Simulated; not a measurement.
Results of PBE (PAW) for PbI2 (R-3m, No. 166, 6 atoms in the cell; start mp-569595).

Run with plane-wave cutoff 500 eV, 10×10×10 k mesh, Fermi–Dirac smearing 0.05 eV, scalar-relativistic PAW data made under PBE.

Cell (relaxed at this level):

```
CELL_PARAMETERS angstrom
      2.33730     1.34944    15.68311
     -2.33730     1.34944    15.68311
      0.00000    -2.69888    15.68311
ATOMIC_POSITIONS crystal
  Pb 0.58317 0.58317 0.58317
  Pb 0.41683 0.41683 0.41683
  I  0.12301 0.12301 0.12301
  I  0.87699 0.87699 0.87699
  I  0.28934 0.28934 0.28934
  I  0.71066 0.71066 0.71066
```

Problem. Predict the band gap.

Solution. 
- band gap = 2.45 eV (on the SCF k mesh)

Note: the relaxation could not lower the start's symmetry, so the cell can be a saddle point above a distorted one; the cell has widely spaced layers and the level no dispersion term, so their spacing and the moduli can rest on weak binding.

Spin–orbit coupling is not included; with these elements it can move the gap by several tenths of an eV or more.

Computed values are for the static lattice.

Computing time: around 40 core-minutes (rough).

A start named mp-… is a Materials Project structure, which need not be a measured phase.

The program is an electronic-structure code.
